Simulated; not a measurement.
Start from C in the diamond structure (space group Fd-3m, No. 227; a = 3.572 Å). Axes: x, y, z lie along the cube axes.

(Cell as relaxed with PBE.)

Levels (PAW, earlier PAW set): PBE (420 eV, no SOC); PBEsol (420 eV, scalar-relativistic without spin-orbit coupling).

Each level relaxes its own structure.

| base | PBE | PBEsol |
|---|---|---|
| volume per atom | 5.70 Å³ | 5.61 Å³ |
| lattice parameter a | 3.572 Å | 3.554 Å |
| band gap | 4.13 eV | 4.04 eV |

Modification: tensor shear ε_xy = +1.01 % (engineering shear γ = 0.0202); the atoms relax in the strained cell.

| quantity | PBE | PBEsol |
|---|---|---|
| pressure (mean of the normal stresses, compression positive) | 0.20 GPa | … |
| energy relative to the base (free energy F) | +4.0 meV/atom | … |
| shortest interatomic distance | 1.537 Å | … |

Q: Predict the PBEsol column.

A: 
- pressure (mean of the normal stresses, compression positive), PBEsol: 0.19 GPa
- energy relative to the base (free energy F), PBEsol: +4.1 meV/atom
- shortest interatomic distance, PBEsol: 1.530 Å

PBE's shortest interatomic distance lies 0.007 Å above PBEsol's (0.5 %). Neither level is exact; PBEsol is the comparison here, not a measurement.

No phonon test of stability was made.
